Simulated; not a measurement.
Ag on a Pd site (surface) in a 3x3 cell of the 1x1 (111) surface of fcc Pd

The numbers are results of PBE (plane waves to 420 eV, PAW), not measurements.

Model: 36-atom slab, 6.8 Å thick at the start (thin: gaps and levels are the slab's own), 4x4x1 mesh, Fermi-Dirac 0.1 eV, dipole correction, 9 atoms held, the rest relaxed; start symmetry kept, larger cells not searched; no spin, no spin-orbit, no U.

```
Quantity                                                                               Result
----------------------------------------------------------------------------------  ---------
formation energy against fcc Ag, fcc Pd                                              -0.32 eV
work function of the top face                                                         5.17 eV
change of the work function                                                         -0.066 eV
change of the step from the bottom to the top vacuum level, against the clean slab  -0.066 eV
energy released by relaxation                                                        0.059 eV
outward move of the Ag atom                                                            0.18 Å
```
